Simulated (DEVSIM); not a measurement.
System: Au/ZrO2/SiO2/n-Si capacitor, at 300 K.

```csv
layer (left to right),material,thickness (nm),Nd (cm⁻³)
1,ZrO2,11.0,-
2,SiO2,1.30,-
3,Si,1200,2.3e17
```

Metal gate on the left, work function 5.1 eV. Fixed charge at the semiconductor interface 0 cm⁻² (in units of +e); no interface traps.

The device is made up for the run: typed textbook-type constants, with dimensions and the other settings drawn at random. Values at 300 K.

| parameter | ZrO2 | SiO2 | Si |
|---|---|---|---|
| gap (eV) | 5.7 | 9 | 1.124 |
| affinity (eV) | 2.6 | 0.9 | 4.05 |
| permittivity | 25 | 3.9 | 11.7 |
| Nc (cm⁻³) | - | - | 2.86e19 |
| Nv (cm⁻³) | - | - | 3.1e19 |

Model (solved in DEVSIM): 1D Poisson equation in equilibrium, Boltzmann statistics, complete ionisation; no quantum confinement or tunnelling. Metal contacts follow the ideal Schottky-Mott rule: no Fermi-level pinning, no interface dipoles.

### Question
Tabulate band edges, carrier densities and field at 0.2 V on the gate.

### Answer
Energies count from the Fermi level of the right contact; mesh points crowd at the junctions.

| x (μm) | Ec (eV) | Ev (eV) | n (cm⁻³) | p (cm⁻³) | field (V/cm) |
|---|---|---|---|---|---|
| 0.000 | 2.300 | -3.400 | < 1e2 | < 1e2 | -90000 |
| 0.001252 | 2.289 | -3.411 | < 1e2 | < 1e2 | -90000 |
| 0.003561 | 2.268 | -3.432 | < 1e2 | < 1e2 | -90000 |
| 0.007131 | 2.236 | -3.465 | < 1e2 | < 1e2 | -90000 |
| 0.01014 | 2.208 | -3.492 | < 1e2 | < 1e2 | -90000 |
| 0.01119 | 3.889 | -5.111 | < 1e2 | < 1e2 | -580000 |
| 0.01179 | 3.854 | -5.146 | < 1e2 | < 1e2 | -580000 |
| 0.01307 | 0.661 | -0.463 | 2.3e8 | 5.1e11 | -190000 |
| 0.01534 | 0.618 | -0.506 | 1.2e9 | 9.9e10 | -180000 |
| 0.02061 | 0.527 | -0.597 | 4.0e10 | 2.9e9 | -160000 |
| 0.03176 | 0.367 | -0.757 | 2.0e13 | 5900000 | -120000 |
| 0.07000 | 0.135 | -0.989 | 1.5e17 | 770 | -12000 |
| 0.1393 | 0.125 | -0.999 | 2.3e17 | 510 | ≈ 0 |
| 0.2903 | 0.125 | -0.999 | 2.3e17 | 510 | ≈ 0 |
| 0.7549 | 0.125 | -0.999 | 2.3e17 | 510 | ≈ 0 |
| 1.003 | 0.125 | -0.999 | 2.3e17 | 510 | ≈ 0 |
| 1.117 | 0.125 | -0.999 | 2.3e17 | 510 | ≈ 0 |
| 1.169 | 0.125 | -0.999 | 2.3e17 | 510 | ≈ 0 |
| 1.198 | 0.125 | -0.999 | 2.3e17 | 510 | ≈ 0 |
| 1.206 | 0.125 | -0.999 | 2.3e17 | 510 | ≈ 0 |
| 1.210 | 0.125 | -0.999 | 2.3e17 | 510 | ≈ 0 |
| 1.212 | 0.125 | -0.999 | 2.3e17 | 510 | ≈ 0 |
